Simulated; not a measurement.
# Response to strain in BeSe

The parent structure is BeSe in the zinc blende structure (space group F-43m, No. 216; a = 5.162 Å). Axes: x, y, z lie along the cube axes.

Strains are applied to the cell and any free atomic positions relax; under biaxial strain the out-of-plane vector relaxes too; under stress the whole cell relaxes.

Level of theory: Kohn–Sham DFT with the r2SCAN functional, run with PAW and 500 eV plane waves, no spin-orbit coupling.

Notes on the quantities. energy relative to the base: free energy F.

```csv
variant,volume per atom,energy relative to the base,band gap,gap character
base,17.19 Å³,0 meV/atom,3.12 eV,"indirect, Γ → X"
"biaxial strain −1.86 %, plane normal [110], relaxed out of plane",16.71 Å³,+7.1 meV/atom,2.87 eV,"indirect, Γ → X"
isotropic strain −4.88 %,14.80 Å³,+106 meV/atom,2.76 eV,"indirect, Γ → X"
isotropic strain −1.56 %,16.40 Å³,+9.8 meV/atom,3.02 eV,"indirect, Γ → X"
isotropic strain +4.89 %,19.84 Å³,+80 meV/atom,3.38 eV,"indirect, Γ → X"
uniaxial strain ε_zz = −0.55 %,17.10 Å³,+0.2 meV/atom,3.07 eV,"indirect, Γ → M"
"uniaxial stress, 1 GPa compression along x",___,___,___,"indirect, Γ → M"
tensor shear ε_yz = −0.77 %,17.19 Å³,+0.9 meV/atom,3.06 eV,"indirect, Γ → X"
tensor shear ε_yz = +1.03 %,17.19 Å³,+1.6 meV/atom,3.03 eV,"indirect, Γ → X"
tensor shear ε_yz = −1.26 %,17.19 Å³,+2.4 meV/atom,3.00 eV,"indirect, Γ → X"
```

**Question.** Complete the table.

**Answer.** 
- uniaxial stress, 1 GPa compression along x, volume per atom: 17.12 Å³
- uniaxial stress, 1 GPa compression along x, energy relative to the base: +0.5 meV/atom
- uniaxial stress, 1 GPa compression along x, band gap: 3.01 eV

Beyond what the load breaks, stability against distortions was not tested. k-point labels follow each cell's own Brillouin zone.
